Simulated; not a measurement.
# Response to strain in PbSe

Base system: PbSe in the rock salt structure (space group Fm-3m, No. 225; a = 6.1780 Å, relaxed at the level below).

Strains are applied to the cell and any free atomic positions relax.

All numbers come from r2SCAN, PAW, 500 eV (no spin-orbit coupling).

Candidates:
(a) isotropic strain +2.50 %
(b) isotropic strain +1.00 %
(c) isotropic strain +3.00 %
(d) isotropic strain +1.50 %

Notes on the quantities. energy relative to the base: free energy F.

**Question.** Roughly how many meV/atom does each strain cost relative to the base? List them from the lowest energy up.

**Answer.** (b) isotropic strain +1.00 % (+4.2 meV/atom), (d) isotropic strain +1.50 % (+9.2 meV/atom), (a) isotropic strain +2.50 % (+25 meV/atom), (c) isotropic strain +3.00 % (+35 meV/atom)

Whether these cells are dynamically stable was not tested.
